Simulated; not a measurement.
Cd, thickness series

The reference is Cd in the hcp (Mg type) structure (space group P6_3/mmc, No. 194; a = 3.0161 Å, c = 5.8191 Å). Axes: x lies along a and z along c of the hexagonal cell.

Free-standing slabs (1 atom(s) a layer) normal to the z axis with 15 Å of vacuum; in-plane cell held at bulk.

Calculations: plane-wave PAW DFT at the PBE level (unnamed code 420 eV), no spin-orbit coupling.

Notes on the quantities. excess energy per area of both faces: slab less bulk energy over the cell's area: twice a surface energy; uncertain by up to 0.1 J/m²; layer's space group: with vacuum.

```tsv
change	excess energy per area of both faces	layer's space group	thickness between the outermost nuclei
1 layer	–	P6/mmm (No. 191)	–
2 layers	0.5 J/m²	P-3m1 (No. 164)	2.91 Å
3 layers	0.4 J/m²	P-6m2 (No. 187)	5.74 Å
4 layers	0.4 J/m²	P-3m1 (No. 164)	8.46 Å
5 layers	0.4 J/m²	P-6m2 (No. 187)	11.42 Å
6 layers	0.4 J/m²	P-3m1 (No. 164)	14.40 Å
7 layers	0.4 J/m²	P-6m2 (No. 187)	17.30 Å
```

The excess energy carries the mismatch between the slab's and the bulk's meshes. Whether these cells are dynamically stable was not tested.
